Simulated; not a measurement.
A geometry from early in the relaxation of the (10-10) surface of beta Si3N4 in its 1x1 cell (cut with top plane Si, bottom plane Si), outermost plane spacing 0.48 Å in the ideal cut (one of several cuts of this face).

Host crystal: beta Si3N4, with a band gap (PBE, scalar-relativistic without spin-orbit coupling).

```
CELL_PARAMETERS angstrom
      2.92660     0.00000     0.00000
      0.00000     7.66371     0.00000
      0.00000     0.00000    28.50000
ATOMIC_POSITIONS crystal
  Si 0.25000 0.48770 0.29798
  N  0.75000 0.00357 0.30493
  N  0.75000 0.37787 0.30576
  N  0.25000 0.68795 0.31171
  Si 0.75000 0.81417 0.32811
  Si 0.75000 0.16284 0.34169
  N  0.25000 0.19189 0.37598
  N  0.75000 0.80692 0.39038
  Si 0.25000 0.81492 0.42417
  Si 0.25000 0.21093 0.43701
  N  0.75000 0.31958 0.45353
  N  0.25000 0.63379 0.46103
  N  0.25000 0.00034 0.46021
  Si 0.75000 0.52733 0.47883
  Si 0.25000 0.97267 0.52117
  N  0.75000 0.49966 0.53979
  N  0.75000 0.86620 0.53897
  N  0.25000 0.18042 0.54647
  Si 0.75000 0.28907 0.56299
  Si 0.75000 0.68508 0.57583
  N  0.25000 0.69308 0.60962
  N  0.75000 0.30811 0.62402
  Si 0.25000 0.33715 0.65831
  Si 0.25000 0.68583 0.67189
  N  0.75000 0.81205 0.68829
  N  0.25000 0.12213 0.69424
  N  0.25000 0.49643 0.69507
  Si 0.75000 0.01230 0.70202
```

Set-up: 28 atoms, N16Si12, 12.0 Å thick at the start; mesh 9x4x1; 0.025 eV smearing; dipole correction on; one frame; start symmetry kept, larger cells not searched; no spin, no spin-orbit, no U.

Question: Which of the free atoms feel forces over three tenths of the largest in PBE, and what are they?

Answer: 

| atom | Fx (eV/Å) | Fy | Fz |
|---|---|---|---|
| Si1 | 0.00 | -3.15 | 1.31 |
| Si28 | 0.00 | 3.15 | -1.31 |
| N4 | 0.00 | 2.72 | 0.35 |
| N25 | 0.00 | -2.72 | -0.35 |
| N2 | 0.00 | 0.62 | -1.09 |
| N27 | 0.00 | -0.62 | 1.09 |
| Si5 | 0.00 | -1.18 | 0.32 |
| Si24 | 0.00 | 1.18 | -0.32 |
| Si6 | 0.00 | 1.12 | 0.41 |
| Si23 | 0.00 | -1.11 | -0.41 |
